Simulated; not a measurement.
**The (110) surface of fcc Pb in its 1x1 cell, outermost plane spacing 1.78 Å in the ideal cut**

The numbers are results of r2SCAN, at the PBE geometry (plane waves to 500 eV, PAW), not measurements.

Set-up: 7 atoms, 10.7 Å thick at the start; mesh 11x8x1; 0.1 eV smearing; dipole correction on; single point; on the structure that PBE left under its start's symmetry; no spin, no spin-orbit, no U.

```
Item                                                                   Value
-----------------------------------  ---------------------------------------
surface energy (mean of both faces)                                0.35 J/m²
work function of the top face                                        3.81 eV
cost                                 about 2.6 core-minutes (a rough figure)
```
